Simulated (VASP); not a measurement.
TiN: energy against strain

TiN (rock salt, Fm-3m, 9.105 Å³/atom and stress up to 0.08 GPa in the relaxed cell, cube axes along x, y and z) under an equal strain ε along x and y, with z held. LDA in VASP (plane waves, PAW), 600 eV, 18×18×18 Γ-centred mesh, Methfessel-Paxton smearing 0.10 eV; ions are relaxed, or left where forces stay under 0.02 eV/Å, within the symmetry of each cell.

Here s stands for strain and y for E less E0.

| strain (%) | E less E0 (meV/atom) |
|---|---|
| -1.50 | 11.36 |
| -1.00 | 5.03 |
| -0.50 | 1.28 |
| 0.00 | 0.00 |
| 0.50 | 1.06 |
| 1.00 | 4.34 |
| 1.50 | 9.73 |
| 3.00 | ? |

The 7 complete rows are fitted with a parabola, y against s. Least squares gives y = -0.001 - 0.4636·s + 4.6871·s². Residuals (row less fit): 0.120, -0.120, -0.123, 0.001, 0.121, 0.118, -0.120; standard error 0.147 (degrees of freedom: 4). Twice the quadratic coefficient over the volume, 2 × 4.6871 meV × 10⁴ × 0.1602 / 9.105 Å³, is the elastic constants 2(C11 + C12) = about 1600 GPa.

Problem. Estimate the missing y (s = 3.00); what did the run itself give?

Solution. y = -0.001 - 0.4636 × 3.0 + 4.6871 × 3.0² = 40.792 meV/atom. The calculation gives 37.33 meV/atom, 3.462 meV/atom below the prediction (9.3 % of the range of y in the table). The row lies outside the fitted rows, so this is an extrapolation. From the scatter of the fitted rows alone, a prediction at this place has a standard error of 0.562 meV/atom, so the miss is 6.2 times that.

A polynomial of degree 3 through the 12 other runs of the series gives 37.24 there, so most of the miss is curvature that the fit leaves out. In a metal these values are sensitive to mesh and smearing; energies are taken to zero smearing, stresses follow the free energy. The runs aren't spin-polarised. For TiN: the electron count is odd and the run is not spin-polarised, which forces a metal. Rows are the converged runs of the series near zero and its far end, less any whose ions stayed unrelaxed beside relaxed ones; series whose fitted rows scatter by over a few per cent of the range, as at a crossing or softening among them, aren't shown in this form. Most that stay on the fit to the last digits aren't either.
